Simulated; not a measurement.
Density of states of ZnGeN₂ (Pna2_1, 16 atoms in the cell).

```yaml
crystal:
  lattice:
    - [5.45280, 0.00000, 0.00000]
    - [0.00000, 6.43529, 0.00000]
    - [0.00000, 0.00000, 5.19332]
  atoms:
    - { symbol: Zn, position: [0.58333, 0.87544, 0.99931] }
    - { symbol: Zn, position: [0.41667, 0.12456, 0.49931] }
    - { symbol: Zn, position: [0.91667, 0.37544, 0.49931] }
    - { symbol: Zn, position: [0.08333, 0.62456, 0.99931] }
    - { symbol: Ge, position: [0.07680, 0.12541, 0.00026] }
    - { symbol: Ge, position: [0.92320, 0.87459, 0.50026] }
    - { symbol: Ge, position: [0.42320, 0.62541, 0.50026] }
    - { symbol: Ge, position: [0.57680, 0.37459, 0.00026] }
    - { symbol: N, position: [0.59769, 0.85963, 0.39243] }
    - { symbol: N, position: [0.40231, 0.14037, 0.89243] }
    - { symbol: N, position: [0.90231, 0.35963, 0.89243] }
    - { symbol: N, position: [0.09769, 0.64037, 0.39243] }
    - { symbol: N, position: [0.56613, 0.39008, 0.35900] }
    - { symbol: N, position: [0.43387, 0.60992, 0.85900] }
    - { symbol: N, position: [0.93387, 0.89008, 0.85900] }
    - { symbol: N, position: [0.06613, 0.10992, 0.35900] }
```

Method: PBEsol, PAW files made with PBE (plane waves).

SCF settings: kpoints.mp_grid.grid = 4 3 4; hamiltonian.xc = pbesol; hamiltonian.pseudopotentials = {kind: paw} (the program's default PAW files); scf.occupations.method = fixed. Keys of the DOS step: output.dos.nscf_kmesh.grid = 6 5 6; output.dos.method = {smearing: {sigma: 0.3}} eV.

The starting cell comes from a database of computed structures (which also holds hypothetical and non-ambient phases and stackings), without a prior relaxation at this level.

Total DOS (both spins), as means of the tabulated values in each energy bin; the zero is the program's Fermi level or highest filled level, and the curve is cut to this window:

```
E (eV) | states/eV/cell
    -7.88 | ### 3.53
    -7.62 | ## 2.68
    -7.38 | ### 3.47
    -7.12 | #### 4.63
    -6.88 | ### 3.90
    -6.62 | ## 2.55
    -6.38 | #### 4.83
    -6.12 | ########## 11.1
    -5.88 | ############### 16.5
    -5.62 | ###################### 24.5
    -5.38 | ############################# 33.0
    -5.12 | ############################## 33.6
    -4.88 | ####################### 25.8
    -4.62 | ############## 16.2
    -4.38 | ########## 11.2
    -4.12 | ######## 9.24
    -3.88 | ######## 8.94
    -3.62 | ######## 9.17
    -3.38 | ######## 8.92
    -3.12 | ####### 7.67
    -2.88 | ###### 6.25
    -2.62 | ###### 6.30
    -2.38 | ####### 7.54
    -2.12 | ####### 8.31
    -1.88 | ######## 8.47
    -1.62 | ######## 9.21
    -1.38 | ######### 9.80
    -1.12 | ######### 9.67
    -0.88 | ######### 10.5
    -0.62 | ########## 11.2
    -0.38 | ####### 8.04
    -0.12 | ### 3.33
     0.12 | # 0.74
     0.38 |  0.08
     0.62 |  0.00
     0.88 |  0.00
     1.12 |  0.00
     1.38 |  0.00
     1.62 |  0.01
     1.88 |  0.03
     2.12 |  0.06
     2.38 |  0.15
     2.62 |  0.24
     2.88 |  0.33
```

The gap on the SCF mesh is 1.82 eV.

Keys are those of the program.
